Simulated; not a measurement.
Input and output of a relaxation of the atoms for AlAgSe2 (P1, 8 atoms in the cell).

Method: LDA (PW92), harder PAW files (source: dft) made with PBE (plane waves).

The change in words: atoms moved at random; relax: default → atoms; relax.f_tol: default → 0.005 eV/Å. Reference geometry:
```xyz
8
Lattice="-2.9780 2.9780 5.3750 2.9780 -2.9780 5.3750 2.9780 2.9780 -5.3750" Properties=species:S:1:pos:R:3 pbc="T T T"
Ag     0.0000     0.0000     0.0000
Ag     0.0000     2.9780     2.6875
Se     1.6081     1.4890     1.3437
Se     1.4890     4.3479    -1.3437
Se     1.3699     1.4890     6.7188
Se     1.4890    -1.3699     4.0312
Al     0.0000     0.0000     5.3750
Al     2.9780     0.0000     2.6875
```

Reference input (self-consistent single point, DFT, LDA (PW92), plane waves, harder PAW files (source: dft) made with PBE): basis.ecutwfc = 900 eV; kpoints.mp_grid.grid = 4 4 4; hamiltonian.xc = lda; hamiltonian.pseudopotentials = {kind: paw, source: dft}; scf.occupations.method = cold; scf.occupations.width = 0.05 eV. This run's input differs from it in these lines:

Input:
```diff
@@ -6,10 +6,10 @@
   atoms:
-    - { symbol: Ag, position: [0.000000, 0.000000, 0.000000] }
-    - { symbol: Ag, position: [0.750000, 0.250000, 0.500000] }
-    - { symbol: Se, position: [0.375000, 0.395000, 0.520000] }
-    - { symbol: Se, position: [0.605000, 0.125000, 0.980000] }
-    - { symbol: Se, position: [0.875000, 0.855000, 0.480000] }
-    - { symbol: Se, position: [0.145000, 0.625000, 0.020000] }
-    - { symbol: Al, position: [0.500000, 0.500000, 0.000000] }
-    - { symbol: Al, position: [0.250000, 0.750000, 0.500000] }
+    - { symbol: Ag, position: [0.000237, -0.004494, -0.003911] }
+    - { symbol: Ag, position: [0.752249, 0.250024, 0.506196] }
+    - { symbol: Se, position: [0.385238, 0.398461, 0.533749] }
+    - { symbol: Se, position: [0.607322, 0.126885, 0.982017] }
+    - { symbol: Se, position: [0.872198, 0.855790, 0.480532] }
+    - { symbol: Se, position: [0.137807, 0.627727, 0.014976] }
+    - { symbol: Al, position: [0.496306, 0.500254, -0.010452] }
+    - { symbol: Al, position: [0.248641, 0.745353, 0.496892] }
 basis:
@@ -23,2 +23,4 @@
   occupations: { method: cold, width: 0.05 eV }
+relax:
+  f_tol: 0.005
 output:
```

Output (repeated stretches shortened):

```
   [... SCF lines of the steps left out ...]
relax step   1: F+E_penalty+E_count = -41291.41303254 eV  Δ(F+E_penalty+E_count) = +0.000e0 eV  max|allowed force component| = 9.321e-1 eV/Å  Δτ_max = 0.0000 Å  (8 SCF iters, dr2 threshold 6.25e-7 eV, accepted)
relax step   2: F+E_penalty+E_count = -41291.55561496 eV  Δ(F+E_penalty+E_count) = -1.426e-1 eV  max|allowed force component| = 1.800e-1 eV/Å  Δτ_max = 0.0950 Å  (5 SCF iters, dr2 threshold 5.43e-5 eV, accepted)
relax step   3: F+E_penalty+E_count = -41291.56275096 eV  Δ(F+E_penalty+E_count) = -7.136e-3 eV  max|allowed force component| = 3.905e-3 eV/Å  Δτ_max = 0.0354 Å  (5 SCF iters, dr2 threshold 2.02e-6 eV, accepted)
relax step   4: F+E_penalty+E_count = -41291.56275119 eV  Δ(F+E_penalty+E_count) = -2.305e-7 eV  max|allowed force component| = 3.925e-3 eV/Å  Δτ_max = 0.0000 Å  (4 SCF iters, accepted)
Stability not checked (fill_not_monotonic)
Free energy (F): -41291.562751 eV
Internal energy: -41291.562751 eV  (E = F + TS)
E sigma→0 (E₀):  -41291.562751 eV
Fermi energy:    8.922872 eV
--- Forces (eV/Å), atoms counted from 1 ---
  atom   1  Ag     0.00182042    -0.00165708     0.00386389
  atom   2  Ag     0.00066656    -0.00110401     0.00392134
  atom   3  Se     0.00388742     0.00095076    -0.00276449
  atom   4  Se    -0.00162376    -0.00130386    -0.00118415
  atom   5  Se    -0.00378838     0.00174014    -0.00180264
  atom   6  Se    -0.00029171     0.00198484    -0.00358310
   [... lines left out ...]
    - { symbol: Se, position: [0.8750934359257054, 0.8461546823662609, 0.4711517474290289] }
    - { symbol: Se, position: [0.15400767852958588, 0.6250751910028943, 0.028912868837564082] }
    - { symbol: Al, position: [0.5000513564619217, 0.500109663711561, -0.00010781367738943666] }
    - { symbol: Al, position: [0.25015512623351993, 0.7500832938987168, 0.50007834308851] }
```

The run converged. 

Summary of the result:
| Item | Result |
|---|---|
| Free energy E − TS (on the zero of these files) | -41291.5628 eV |
| Top of the valence band (on the code's own zero) | 8.40 eV |
| Gap on the k-point mesh | 0.97 eV |
| Pressure | -1.63 GPa |
| Largest force (vector length) | 0.005 eV/Å |
| Relaxation steps | 4 |

The starting cell comes from a database of published, mostly measured structures (it also holds non-ambient and calculated ones), without a prior relaxation at this level. For this run, on top of that: atoms moved at random. The program's pressure includes its estimate of the finite-basis (Pulay) stress.

Cost on one core of a shared machine: roughly 3 min.
